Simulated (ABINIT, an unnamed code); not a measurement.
An ABINIT input for a self-consistent single point of Zr3Sc (P6_3/mmc, 8 atoms in the cell) (DFT, LDA (PW92), plane waves, norm-conserving pseudopotentials (PseudoDojo nc-sr-04 LDA standard)):

```
# Zr3Sc, PseudoDojo nc-sr-04 LDA standard
pp_dirpath "./"
pseudos "Zr.upf, Sc.upf"
acell 3*1.0 Angstrom
rprim
         6.5200200270   -0.0000000063    0.0000000000
        -3.2600100081    5.6465029797    0.0000000000
         0.0000000000    0.0000000000    5.1276700000
natom 8
ntypat 2
znucl 40 21
typat 1 1 1 1 1 1 2 2
xred
         0.1672500000    0.8327500000    0.2500000000
         0.8327500000    0.1672500000    0.7500000000
         0.3345000000    0.1672500000    0.7500000000
         0.6655000000    0.8327500000    0.2500000000
         0.1672500000    0.3345000000    0.2500000000
         0.8327500000    0.6655000000    0.7500000000
         0.3333333333    0.6666666667    0.7500000000
         0.6666666667    0.3333333333    0.2500000000
ecut 39
ixc 7
occopt 3
tsmear 0.00367493
nband 59
kptopt 1
ngkpt 3 3 4
nshiftk 1
shiftk 0 0 0
nstep 100
tolvrs 1.0e-10
prtwf 0
prtden 0
enunit 1
```

Task: Write the same calculation as an input for the unnamed code.

Result: This is the input that was run; spellings and numerical settings could be chosen otherwise.

Unnamed-code input:
```yaml
# Zr3Sc
crystal:
  lattice:
    - [6.520020, 0.000000, 0.000000]
    - [-3.260010, 5.646503, 0.000000]
    - [0.000000, 0.000000, 5.127670]
  atoms:
    - { symbol: Zr, position: [0.167250, 0.832750, 0.250000] }
    - { symbol: Zr, position: [0.832750, 0.167250, 0.750000] }
    - { symbol: Zr, position: [0.334500, 0.167250, 0.750000] }
    - { symbol: Zr, position: [0.665500, 0.832750, 0.250000] }
    - { symbol: Zr, position: [0.167250, 0.334500, 0.250000] }
    - { symbol: Zr, position: [0.832750, 0.665500, 0.750000] }
    - { symbol: Sc, position: [0.333333, 0.666667, 0.750000] }
    - { symbol: Sc, position: [0.666667, 0.333333, 0.250000] }
basis:
  ecutwfc: 420.0
kpoints:
  mp_grid:
    grid: [3, 3, 4]
hamiltonian:
  xc: lda
  pseudopotentials:
    paw: { folder: ./paw }
    kind: paw
scf:
  occupations:
    method: fermi_dirac
    width: 0.1
output:
  forces: true
  eigenvalues: true
  stress: true
```

Basis, cutoffs, solver keys and any potentials are the target program's own. This input uses DFT, LDA (PW92), plane waves, PAW files made with PBE. LDA parametrisations can differ slightly between programs.

The starting cell comes from a database of computed structures (which also holds hypothetical and non-ambient phases and stackings), without a prior relaxation at this level.
